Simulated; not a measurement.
We consider L1₂ (Cu3Au-type) Pt3Co, described by HSE06-D3(BJ) (PAW).

Settings: plane-wave cutoff 460 eV, 8×8×8 k mesh, Fermi–Dirac smearing 0.05 eV, spin-polarised with parallel moments, scalar-relativistic PAW data made under PBE.

A third-order Birch–Murnaghan fit to the energies gives V0 = 14.018 Å³/atom, B0 = 267 GPa, B′ = 5.3.

```
V (Å³/atom)  P (GPa)
-----------  -------
13.316         15.73
13.667          7.25
14.119         -1.89
14.368             …
14.718             …
```

Question: Estimate the withheld pressures from this fit; the answers are the runs' own values.

Answer: 
- 14.368, P (GPa): -6.17
- 14.718, P (GPa): -11.44

The formula P = (3/2) B0 (x^(7/3) − x^(5/3)) [1 + (3/4)(B′ − 4)(x^(2/3) − 1)] with x = V0/V meets the computed pressures within 0.02 GPa when these rounded values are put in.

Spin–orbit coupling is not included.

Computed values are for the static lattice.
